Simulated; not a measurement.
Results of Hartree–Fock (plane waves, PAW) for cubic perovskite CsSnI3 (cubic high-temperature phase).

Input file:

Input:
```yaml
crystal:
  lattice:
    - [6.619887682, 0.0, 0.0]
    - [0.0, 6.619887682, 0.0]
    - [0.0, 0.0, 6.619887682]
  atoms:
    - { symbol: Cs, position: [0.0, 0.0, 0.0] }
    - { symbol: Sn, position: [0.5, 0.5, 0.5] }
    - { symbol: I, position: [0.5, 0.0, 0.5] }
    - { symbol: I, position: [0.0, 0.5, 0.5] }
    - { symbol: I, position: [0.5, 0.5, 0.0] }
basis:
  ecutwfc: 460
  ecutrho_ratio: 4
  xc_grid: 2
kpoints:
  mp_grid: { grid: [4, 4, 4] }
hamiltonian:
  xc: hf
  dispersion: none
  pseudopotentials: { kind: paw }
scf:
  occupations: { method: fermi_dirac, width: 0.01 }
  convergence: { dr2_threshold: 0.0000000005 }
output:
  forces: true
  stress: true
  eigenvalues: true
```

**Question.** How many irreducible k-points, plane waves at Γ does the program set up, and what pressure does the run end with?

**Answer.** 10 irreducible k-points, 6619 plane waves at Γ; P = -0.30 GPa, so the cell is stretched and would shrink at this level.

Excerpt of the program's output:

```
WARN output.stress: scf.exx.energy_threshold = 1e-6 eV is looser than the 5e-8 eV advised for a stress under a hybrid functional (1e-8 eV for each atom of the …
Crystal: 5 atoms, lattice volume = 290.103 Å³
Basis set: ecut = 460 eV, 6619 PW (Γ), exchange–correlation on 96×96×96 points (8 copies of the dense FFT grid, shifted against one another)
Bands: 45, of which v1, the nominal top of the filled ones, is band 37 counted from 1 (36 counted from 0)
Symmetry: 48 space group operations
Space group: Pm-3m (ITA 221), of the structure as read, at distance tolerance 6.6e-5 Å
k-points: 10 of 64
Functional: x = pbe(κ = 0.804, μ = 0.2195149727645171), c = none, warm-up for x = 0 pbe(κ = 0.804, μ = 0.2195149727645171) + 1 exact, c = none
SCF iter   1: F=—  HF=-33851.524840 eV  |F-HF|=—  |Δ(HF+E_count)|=         —  Δρ=4.94e-3  dr2=1.40e-1
SCF iter   2: F=—  HF=-33851.457762 eV  |F-HF|=—  |Δ(HF+E_count)|=   6.71e-2  Δρ=1.15e-3  dr2=6.53e-3
  ...
Crystal: 5 atoms, lattice volume = 290.103 Å³
Initial density: handed on by an earlier stage of this run
Functional: x = 0 pbe(κ = 0.804, μ = 0.2195149727645171) + 1 exact, c = none
Crystal: 5 atoms, lattice volume = 290.103 Å³
Crystal: 5 atoms, lattice volume = 290.103 Å³
Crystal: 5 atoms, lattice volume = 290.103 Å³
SCF iter   3: F=—  HF=-33927.529177 eV  |F-HF|=—  |Δ(HF+E_count)|=   1.57e-9  Δρ=2.28e-7  dr2=5.31e-10
SCF iter   4: F=-33927.529177 eV  HF=-33927.529177 eV  |F-HF|=8.73e-11  |Δ(HF+E_count)|=  1.02e-10  Δρ=1.15e-7  dr2=1.15e-10
SCF 5 converged in 4 iterations: F = -33927.529177 eV  dr2 = 1.15e-10
Free energy (F): -33927.529177 eV
Internal energy: -33927.529177 eV  (E = F + TS)
E sigma→0 (E₀):  -33927.529177 eV
Fermi energy:    4.016977 eV
--- Forces (eV/Å), atoms counted from 1 ---
  atom   1  Cs     0.00000000     0.00000000    -0.00000000
  atom   2  Sn    -0.00000000     0.00000000     0.00000000
  atom   3  I     -0.00000000     0.00000000     0.00000000
  atom   4  I     -0.00000000     0.00000000     0.00000000
  atom   5  I     -0.00000000     0.00000000     0.00000000
--- Stress (GPa, compression-positive) ---
       -0.304923       0.000000       0.000000
        0.000000      -0.304923      -0.000000
        0.000000      -0.000000      -0.304923
  P = ⅓ Tr σ = -0.3049 GPa (-3.049 kbar)
```

The cell is one volume of an energy–volume scan, off the minimum.

The PAW data were made under PBE.

Note: the cell is over a tenth larger in volume than the published one, chiefly because Hartree–Fock has no correlation and so lacks the dispersion attraction that helps hold this soft lattice together. Note: the relaxation could not lower the start's symmetry, so the cell can be a saddle point above a distorted one.

It cost very roughly 7 core-minutes of CPU time.
